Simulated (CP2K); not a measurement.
# Worked example: self-consistent single point of AgCl (I4mm, 2 atoms in the cell) in CP2K

Computed with PBE, GPW, DZVP-MOLOPT-SR-GTH basis, GTH-PBE potentials (GTH_POTENTIALS) (CP2K).

The input file:

```
&GLOBAL
  PROJECT agcl
  RUN_TYPE ENERGY_FORCE
  PRINT_LEVEL LOW
&END GLOBAL
&FORCE_EVAL
  METHOD Quickstep
  STRESS_TENSOR ANALYTICAL
  &DFT
    BASIS_SET_FILE_NAME BASIS_MOLOPT
    POTENTIAL_FILE_NAME GTH_POTENTIALS
    &QS
      METHOD GPW
      EPS_DEFAULT 1E-10
    &END QS
    &MGRID
      CUTOFF 500
      REL_CUTOFF 60
      NGRIDS 5
    &END MGRID
    &SCF
      SCF_GUESS ATOMIC
      EPS_SCF 1E-6
      MAX_SCF 100
      ADDED_MOS 4
      &DIAGONALIZATION
        ALGORITHM STANDARD
      &END DIAGONALIZATION
      &MIXING
        METHOD BROYDEN_MIXING
        ALPHA 0.3
        NBUFFER 8
      &END MIXING
      &SMEAR ON
        METHOD FERMI_DIRAC
        ELECTRONIC_TEMPERATURE [K] 232.09
      &END SMEAR
    &END SCF
    &KPOINTS
      SCHEME MONKHORST-PACK 4 4 4
      GAMMA_CENTERED T
    &END KPOINTS
    &XC
      &XC_FUNCTIONAL PBE
      &END XC_FUNCTIONAL
    &END XC
    &PRINT
      &MO
        EIGENVALUES T
        OCCUPATION_NUMBERS T
        NDIGITS 8
        FILENAME mo
        &EACH
          QS_SCF 0
        &END EACH
        ADD_LAST NUMERIC
      &END MO
      &MULLIKEN OFF
      &END MULLIKEN
    &END PRINT
  &END DFT
  &SUBSYS
    &CELL
      A 3.90482000 0.00000000 0.00000000
      B 1.95241000 3.38167400 0.00000000
      C 1.95241000 1.12722500 3.18827300
      PERIODIC XYZ
    &END CELL
    &COORD
      SCALED
      Ag       0.00905400     0.00905400    -0.00905400
      Cl       0.50000000     0.50000000     0.50000000
    &END COORD
    &KIND Ag
      BASIS_SET DZVP-MOLOPT-SR-GTH
      POTENTIAL GTH-PBE-q11
    &END KIND
    &KIND Cl
      BASIS_SET DZVP-MOLOPT-SR-GTH
      POTENTIAL GTH-PBE-q7
    &END KIND
  &END SUBSYS
  &PRINT
    &FORCES ON
    &END FORCES
    &STRESS_TENSOR ON
    &END STRESS_TENSOR
  &END PRINT
&END FORCE_EVAL
```

Output, abridged:

```
 GLOBAL| Method name                                                        CP2K
 GLOBAL| Project name                                                       agcl
 GLOBAL| Run type                                                   ENERGY_FORCE

 TOTAL NUMBERS AND MAXIMUM NUMBERS

  Total number of            - Atomic kinds:                                   2
                             - Atoms:                                          2
                             - Shell sets:                                     2
                             - Shells:                                        12
                             - Primitive Cartesian functions:                  9
                             - Cartesian basis functions:                     44
                             - Spherical basis functions:                     38

  Maximum angular momentum of- Orbital basis functions:                        3
                             - Local part of the GTH pseudopotential:          0
                             - Non-local part of the GTH pseudopotential:      4

 SCF PARAMETERS         Density guess:                                    ATOMIC
                        max_scf:                                             100
                        max_diis:                                              4
                        eps_scf:                                        1.00E-06
                        eps_diis:                                       1.00E-01
                        eps_eigval:                                     1.00E-05
                        level_shift [a.u.]:                             0.000000
                        added MOs                                         4    0
                        Mixing method:                            BROYDEN_MIXING
                                                charge density mixing in g-space
                        Smear method:                                FERMI_DIRAC
                        Electronic temperature [K]:                        232.1
                        Electronic temperature [a.u.]:                  7.35E-04
                        Accuracy threshold:                             1.00E-10
                        No outer SCF

 Extrapolation method: initial_guess

 Number of electrons:                                                         18
 Number of occupied orbitals:                                                  9
 Number of molecular orbitals:                                                13

 Number of orbital functions:                                                 38
 Number of independent orbital functions:                                     38

 SCF WAVEFUNCTION OPTIMIZATION

  Step     Update method      Time    Convergence         Total energy    Change
     1 NoMix/Diag. 0.30E+00      -     2.08702997       -52.0653557167 -5.21E+01
     2 Broy./Diag. 0.30E+00      -     0.07080540       -51.9088228504  1.57E-01
     3 Broy./Diag. 0.30E+00      -     0.03567989       -51.9739131894 -6.51E-02
     4 Broy./Diag. 0.30E+00      -     0.01005662       -52.0240825561 -5.02E-02
     5 Broy./Diag. 0.30E+00      -     0.00086264       -52.0382464952 -1.42E-02
     6 Broy./Diag. 0.30E+00      -     0.00160366       -52.0324954945  5.75E-03
     7 Broy./Diag. 0.30E+00      -     0.00006697       -52.0284973865  4.00E-03
     8 Broy./Diag. 0.30E+00      -     0.00007171       -52.0284481827  4.92E-05
     9 Broy./Diag. 0.30E+00      -     0.00000237       -52.0285406097 -9.24E-05
    10 Broy./Diag. 0.30E+00      -     0.00000154       -52.0285425707 -1.96E-06
    11 Broy./Diag. 0.30E+00      -     0.00000062       -52.0285424678  1.03E-07

  *** SCF run converged in    11 steps ***

  Electronic density on regular grids:        -17.9999999987        0.0000000013
  Core density on regular grids:               17.9999999978       -0.0000000022
  Total charge density on r-space grids:       -0.0000000009
  Total charge density g-space grids:          -0.0000000009

  Overlap energy of the core charge distribution:               0.00000000001128
  Self energy of the core charge distribution:                -93.59704815638217
  Core Hamiltonian energy:                                     28.33464910339706
  Hartree energy:                                              22.00036973434958
  Exchange-correlation energy:                                 -8.76651314913877
  Electronic entropic energy:                                  -0.00000000000088
  Fermi energy:                                                 0.15746168093163

  Total energy:                                               -52.02854246776390
  Total energy (extrapolated to T->0):                        -52.02854246776346

 ENERGY| Total FORCE_EVAL ( QS ) energy [hartree]            -52.028542696300654

 FORCES| Atomic forces [hartree/bohr]
 FORCES|   Atom     x               y               z               |f|
 FORCES|      1 -9.70678440E-04 -5.60568530E-04  7.92760558E-04   1.37292498E-03
 FORCES|      2  9.70507547E-04  5.60469897E-04 -7.92625944E-04   1.37268616E-03
 FORCES| Sum    -1.70892929E-07 -9.86328392E-08  1.34614149E-07
 FORCES| Total atomic force                                       2.38859372E-07

 STRESS| Analytical stress tensor [bar]
 STRESS|                        x                   y                   z
 STRESS|      x        3.24314870765E+04   3.89172979148E+02  -5.50267102333E+02
 STRESS|      y        3.89172979148E+02   3.19833918889E+04  -3.18205915279E+02
 STRESS|      z       -5.50267102333E+02  -3.18205915279E+02   3.22084459637E+04
 STRESS| 1/3 Trace                                             3.22077749764E+04
```

The run converged in 11 iterations.

The starting cell has typed, rounded lattice constants, without a prior relaxation at this level. Its lattice was rescaled by up to half a per cent. One atom was moved a little off its site on purpose. Values carry the incompleteness of an atom-centred basis. With a pressure of about 3 GPa the cell is away from its equilibrium volume at this level.
